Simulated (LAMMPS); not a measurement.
One boundary with several potentials: a symmetric tilt boundary about [1-10] in Ni (fcc), boundary plane (112) of one grain on (-1-12) of the other, Σ3.

Models:
- EAM-type CuNi.eam.alloy: classical force field (static), pair style eam/alloy, file CuNi.eam.alloy (LAMMPS); Onat and Durukanoglu, J Phys Cond Matt, 26, 035404 (2014)
- EAM-type Ni.adp: classical force field (static), pair style adp, file Ni.adp (LAMMPS); Mishin et al, Acta Mater, 53, 4029 (2005)
- EAM-type NiAlH_jea.eam.alloy: classical force field (static), pair style eam/alloy, file NiAlH_jea.eam.alloy (LAMMPS); Moody and Baskes, Modell Sim Mater Sci Eng, 3, 289-307 (1995)
- EAM-type smf7: classical force field (static), pair style eam, the elements' _smf7.eam files (smf7) (LAMMPS); Foiles, Phys Rev B 32, 7685 (1985)
- EAM-type universal-3 set of Foiles, Baskes and Daw: classical force field (static), pair style eam, the elements' _u3.eam files (universal-3 set of Foiles, Baskes and Daw) (LAMMPS); Foiles et al, Phys Rev B, 33, 7983 (1986)
- MEAM MoCoNiVFeAlCr_2nn.meam: classical force field (static), pair style meam, file MoCoNiVFeAlCr_2nn.meam (LAMMPS); Wang, J., Kwon, H., Kim, H.S. et al. A neural network model for high entropy alloy design. npj Comput Mater 9, 60 (2023).
- SNAP Ni_Zuo_JPCA2020.quadratic.snap: machine-learned potential (static), pair style snap, file Ni_Zuo_JPCA2020.quadratic.snap (LAMMPS); Y. Zuo, C. Chen, X, Li, Z. Deng, Y. Chen, J. Behler, G. Csányi, A. V. Shapeev, A. P. Thompson, M. A. Wood, S. P. Ong, "Performance and Cost Assessment of Machine Learning Interatomic Potentials" J. Phys. Chem. A 124, 4, 731-745 (2020)

```
potential                                               energy  excess volume  lattice constant
--------------------------------------------------  ----------  -------------  ----------------
EAM-type CuNi.eam.alloy                             0.855 J/m²         0.18 Å           3.520 Å
EAM-type Ni.adp                                      1.02 J/m²         0.07 Å           3.520 Å
EAM-type NiAlH_jea.eam.alloy                        0.807 J/m²         0.27 Å           3.520 Å
EAM-type smf7                                       0.912 J/m²         0.03 Å           3.520 Å
EAM-type universal-3 set of Foiles, Baskes and Daw  0.862 J/m²         0.05 Å           3.520 Å
MEAM MoCoNiVFeAlCr_2nn.meam                          1.02 J/m²         0.25 Å           3.521 Å
SNAP Ni_Zuo_JPCA2020.quadratic.snap                 0.910 J/m²         0.11 Å           3.521 Å
```
